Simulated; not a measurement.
# Effect of biaxial strain −1.25 %, plane normal [111], relaxed out of plane on SrO

The parent structure is SrO in the rock salt structure (space group Fm-3m, No. 225; a = 5.122 Å). Axes: x, y, z lie along the cube axes.

Now apply this change: biaxial strain −1.25 %, plane normal [111], relaxed out of plane (Cartesian); in-plane vectors clamped, the third vector and the atoms free.

The values are results of PBEsol, PAW, 420 eV (no spin-orbit coupling), not measurements. Γ-centred 11×11×11 mesh, Fermi–Dirac width 0.05 eV.

The volume per atom decreases by 0.28 Å³ to 16.52 Å³ and the space group changes from Fm-3m (No. 225) to R-3m (No. 166). The shortest interatomic distance shrinks by 1.4 pm (256.1 pm → 254.7 pm) and the energy increases by 3.1 meV/atom. The pressure (mean of the normal stresses, compression positive) goes from zero to 1.60 GPa and the band gap shrinks by 0.03 eV to 3.17 eV. The gap character amounts to indirect, Γ → F and the smallest direct gap decreases by 0.04 eV, from 3.26 eV to 3.22 eV. The electron mass changes from 1.2 mₑ along k, 0.39 mₑ across (at X) to 1.2 mₑ along k, 0.38 mₑ across (at X) and the valence-band top at Γ (three highest levels, from the VBM) goes from 0.00, 0.00, 0.00 eV to 0.00, 0.00, -0.05 eV. The valley order (the lowest conduction-band minima on the path, energy above the VBM, named in the base's zone) goes from X along ⟨100⟩ 3.20 eV; Γ 3.93 eV to X along [010] 3.17 eV; Γ 4.03 eV and the out-of-plane strain amounts to +0.85 %. The ratio −ε⊥/ε∥ amounts to 0.68.

Final structure (turned so that z lies along the plane normal):

```yaml
crystal:
  lattice:
    - [3.57683, 0.00000, 0.00000]
    - [1.78841, 3.09762, 0.00000]
    - [1.78841, -1.03254, 2.98269]
  atoms:
    - { symbol: Sr, position: [0.00000, 0.00000, 0.00000] }
    - { symbol: O, position: [0.00000, 0.50000, 0.50000] }
```

Masses are band curvatures over ±0.01 Å⁻¹ around the edge. Along k means along the line from Γ to the band edge. No phonon test of stability was made. Labels are those of the standard path for the cell's own space group.
